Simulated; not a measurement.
Take BaTiO3 in the cubic perovskite structure (space group Pm-3m, No. 221; a = 4.019 Å) as the base. Axes: x, y, z lie along the cube axes.

The values are results of PBE, no SOC, not measurements.

Perturbation: a pure shear with ε_xy = ε_yx = 0.0067, atoms relaxed at fixed cell.

### Question
Predict the stress tensor and what it implies for the stiffness.

### Answer
Stress of the strained cell less that of the base (GPa, compression positive):
```
   0.02   -1.60    0.00
  -1.60    0.02    0.00
   0.00    0.00    0.01
```

Then −Δσ/γ with γ = 2ε = 0.0134 gives relaxed-ion elastic constants: C66 ≈ 119 GPa.

Stability against distortions was not tested. All final runs are without spin polarisation. Many cubic perovskites are stable only at high temperature; tilts and polar distortions were not tested. This is not the structure that BaTiO3 has at room temperature and ambient pressure.
